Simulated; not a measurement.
Symmetric slabs, relaxed from ideal cuts in 1x1 cells, of III-V compounds: ionisation potential (eV) by functional, in the program (plane waves, PAW). All structures are PBE's; the other columns are single points with references at the same level. No spin-orbit coupling, Hubbard U or dispersion. HSE06 ran on coarser k-meshes, so part of its shift is the mesh's. A star marks a polymorph or high-symmetry phase that is not the 0 K ground state.

```
system                                                                                  PBE   LDA  PBEsol  RPBE  r2SCAN  HSE06
-------------------------------------------------------------------------------------  ----  ----  ------  ----  ------  -----
wurtzite AlN (10-10) (cut with Al + N on top), ideal cut with outer spacing 0.90 Å     6.00  6.30    6.05  5.86    6.25   6.73
zinc-blende GaN* (110) (cut with Ga + N on top), ideal cut with outer spacing 1.61 Å   5.91  6.28    5.97  5.76    6.16   6.59
zinc-blende GaP (110) (cut with Ga + P on top), ideal cut with outer spacing 1.95 Å    5.26  5.42    5.27  5.21    5.51   5.73
zinc-blende GaAs (110) (cut with As + Ga on top), ideal cut with outer spacing 2.03 Å  4.85     –       –     –       –      –
zinc-blende InP (110) (cut with In + P on top), ideal cut with outer spacing 2.11 Å    5.21     –       –     –       –      –
wurtzite GaN (10-10) (cut with Ga + N on top), ideal cut with outer spacing 0.93 Å     5.79  6.15    5.86  5.64    6.03   6.44
zinc-blende BP (110) (cut with B + P on top), ideal cut with outer spacing 1.61 Å      5.49  5.68    5.49  5.41    5.66   5.96
zinc-blende BAs (110) (cut with As + B on top), ideal cut with outer spacing 1.70 Å    4.98  5.22    5.01  4.89    5.17   5.40
zinc-blende AlAs (110) (cut with Al + As on top), ideal cut with outer spacing 2.03 Å  5.32  5.51    5.35  5.26    5.62   5.81
zinc-blende AlN* (110) (cut with Al + N on top), ideal cut with outer spacing 1.56 Å   6.18  6.49    6.23  6.04    6.44   6.95
zinc-blende BN (110) (cut with B + N on top), ideal cut with outer spacing 1.28 Å      7.03  7.36    7.06  6.89    7.26   7.85
zinc-blende AlP (110) (cut with Al + P on top), ideal cut with outer spacing 1.95 Å    5.67  5.81    5.66  5.62    5.94   6.19
```

The rows are a random draw from the class, without slabs that broke up, higher cuts of a face and adsorbates that left their site. Mean shift from PBE over these rows: LDA 0.26 eV (from 0.14 to 0.37, 10 rows); PBEsol 0.03 eV (from 0.00 to 0.07, 10 rows); RPBE -0.10 eV (from -0.15 to -0.05, 10 rows); r2SCAN 0.24 eV (from 0.17 to 0.31, 10 rows); HSE06 0.60 eV (from 0.42 to 0.82, 10 rows).

The program is a code for electronic structure.
